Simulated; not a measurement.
CdGa2Se4, response to strain

The parent structure is CdGa2Se4 (space group I-4, No. 82; a = 5.868 Å, c = 10.979 Å).

Strains are applied to the cell and any free atomic positions relax.

Level of theory: PBE (PAW, no spin-orbit coupling).

Notes on the quantities. pressure: mean of the normal stresses, compression positive.

```csv
isotropic strain (%),pressure (GPa)
-3,3.6
-2.25,?
-1.5,1.6
-0.75,0.7
0,0.0
```

**Question.** Fit P = P₀ − Bδ + Cδ² with δ = (1 + ε)³ − 1 to the rows shown and predict the withheld row.

**Answer.** Least squares on the printed values gives P₀ = 0.0 GPa, B = 30.2 GPa (at held cell shape), C = 129 GPa (largest residual 0.0 GPa); this predicts 2.5 GPa, and the run gives 2.5 GPa, in agreement.

No phonon test of stability was made.
